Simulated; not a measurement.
Most stable of the computed structures of the (100) surface of silicon (Si plane on top) against the chemical potentials. Δμ(H) counts from half an H2 molecule at 0 K. Candidates: 1x1 canted dihydride; c(4x2) alternately buckled dimers; 1x1 symmetric dihydride; 2x1 monohydride; 2x1 dimers with one H each; 3x1 monohydride and dihydride rows; p(2x1) symmetric dimers; p(2x2) alternately buckled dimers; p(2x1) buckled dimers; ideal bulk-terminated 1x1. Reservoirs: Si: silicon. These are constructed structures in small cells; real faces may alloy, dewet or reconstruct in larger ones, and not all known structures of the face are among them. Slabs of about 11 Å, Fermi-Dirac smearing of 0.025 eV. Bottom of the slabs: dihydride, held. Relaxed from the named starts with such symmetry as they have, on meshes of like density; energies extrapolated to zero smearing; spin-polarised only for the ideal 1x1 surface and the dimers with one H each; no spin-orbit coupling, no U. The c(4x2) and p(2x2) orders of buckled dimers are nearly degenerate.

Method: PBE (plane waves to 420 eV, PAW).

| Δμ(H) (eV) | lowest structure |
|---|---|
| -2.0 | … |
| -1.5 | c(4x2) alternately buckled dimers |
| -1.0 | c(4x2) alternately buckled dimers |
| -0.5 | 2x1 monohydride |
| 0.0 | … |

Task: Complete the blanks.

Result: 
- -2.0, lowest structure: c(4x2) alternately buckled dimers
- 0.0, lowest structure: 3x1 monohydride and dihydride rows
